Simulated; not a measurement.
This concerns the energy of the reaction as written. Reaction: 1/2 cell B + La (P6₃/mmc) → cell A. A negative value means that the right-hand side lies lower.

Cell A: a slab of composition La2Ru14 built on Ru (hcp, P6₃/mmc) (0001), with 14 atoms on that crystal's sites, 16 atoms, oblique cell of 5.44 × 2.72 Å (12.8 Å²), symmetry Pmm2, 17.7 Å thick under 17 Å of vacuum, in-plane vectors held at the crystal's; planes from bottom to top: La | Ru2 × 7 | La; foreign atoms: two times La bound to 2 Ru at 2.89 Å; spin state with PBE: run without spin, k-point mesh 10×20×1.
```xyz
16
Lattice="5.4439 0.0000 0.0000 1.3610 2.3573 0.0000 0.0000 0.0000 35.0673" Properties=species:S:1:pos:R:3 pbc="T T T"
Ru    -0.0603     0.0348    11.0825
Ru     5.4345     1.5769    13.2429
Ru    -0.0225     0.0130    15.3757
Ru     5.4259     1.5819    17.5336
Ru    -0.0225     0.0130    19.6915
Ru     5.4345     1.5769    21.8243
Ru    -0.0603     0.0348    23.9847
Ru     2.6989     0.0133    11.1655
Ru     2.6794     1.5960    13.2495
Ru     2.7008     0.0122    15.3719
Ru     2.6970     1.5859    17.5336
Ru     2.7008     0.0122    19.6954
Ru     2.6794     1.5960    21.8178
Ru     2.6989     0.0133    23.9018
La     2.9222     1.4559    26.3984
La     2.9222     1.4559     8.6689
```

Cell B: a slab of Ru (hcp, P6₃/mmc) cut along (0001), 30 atoms, hexagonal cell of 5.44 Å (25.7 Å²), symmetry P-6m2, 17.2 Å thick under 18 Å of vacuum, in-plane vectors held at the crystal's; planes from bottom to top: La | Ru4 × 7 | La; added, foreign or displaced atoms, above the top plane and below the bottom plane: two times La bound to 3 Ru at 2.74 Å; spin state with PBE: run without spin, k-point mesh 10×10×1.
```
CELL_PARAMETERS angstrom
      5.44387     0.00000     0.00000
      2.72194     4.71453     0.00000
      0.00000     0.00000    35.06727
ATOMIC_POSITIONS crystal
  Ru 0.00000 0.00000 0.31692
  Ru 0.83516 0.32967 0.37787
  Ru 0.00000 0.00000 0.43853
  Ru 0.83367 0.33266 0.50000
  Ru 0.00000 0.00000 0.56147
  Ru 0.83516 0.32967 0.62213
  Ru 0.00000 0.00000 0.68308
  Ru 0.98848 0.50576 0.31736
  Ru 0.83516 0.83516 0.37787
  Ru 0.00079 0.49961 0.43840
  Ru 0.83367 0.83367 0.50000
  Ru 0.00079 0.49961 0.56160
  Ru 0.83516 0.83516 0.62213
  Ru 0.98848 0.50576 0.68264
  Ru 0.50576 0.98848 0.31736
  Ru 0.33333 0.33333 0.37709
  Ru 0.49961 0.00079 0.43840
  Ru 0.33333 0.33333 0.50000
  Ru 0.49961 0.00079 0.56160
  Ru 0.33333 0.33333 0.62291
  Ru 0.50576 0.98848 0.68264
  Ru 0.50576 0.50576 0.31736
  Ru 0.32967 0.83516 0.37787
  Ru 0.49961 0.49961 0.43840
  Ru 0.33266 0.83367 0.50000
  Ru 0.49961 0.49961 0.56160
  Ru 0.32967 0.83516 0.62213
  Ru 0.50576 0.50576 0.68264
  La 0.33333 0.33333 0.74565
  La 0.33333 0.33333 0.25435
```

Reference: La (P6₃/mmc), 4 atoms in the cell, k-point mesh 18×18×6 on the run's own vectors. Conventional cell: a = b = 3.7694 Å, c = 12.1134 Å, α = β = 90.00°, γ = 120.00°.

Plane-wave PAW calculations with the program, its default PAW set, cutoff 420 eV, 500 eV for r2SCAN. The structures are at rest with PBE, within the held lattices; other levels are single points on them. Neutral cells; Fermi-Dirac smearing of at most 0.10 eV in the solids, energies taken to zero width. The lattices are those relaxed with PBE or held as stated, so at other levels the solids can be strained, which adds to the spread. Larger cells are relaxed from a start prepared with the learned potential CHGNet till forces fall under 0.03 eV/Å, which some starts already meet. A dispersion term (D3(BJ), or D4 for r2SCAN) was computed beside these levels and is taken off wherever the name lacks it. Static lattices, no vibrational contributions. The structures are the rest points that the relaxations reached, not proven lowest. Spin-orbit coupling is left out. No correction for cell size. Cell A has symmetry Pmm2 and got no random move, so less symmetric positions, which may lie lower, weren't tried. Cell B has symmetry P-6m2 and got no random move, so less symmetric positions, which may lie lower, weren't tried.

Problem. What is the computed value (PBE)?

Solution. 1.36 eV, for 1/2 cell B + La (P6₃/mmc) → cell A.

Problem. What do the other levels give, and how wide is the spread?

Solution. 
| Functional | value (eV) | less PBE |
|---|---|---|
| r2SCAN | 1.32 | -0.04 |

The levels span only 0.04 eV, too little to tell them apart.
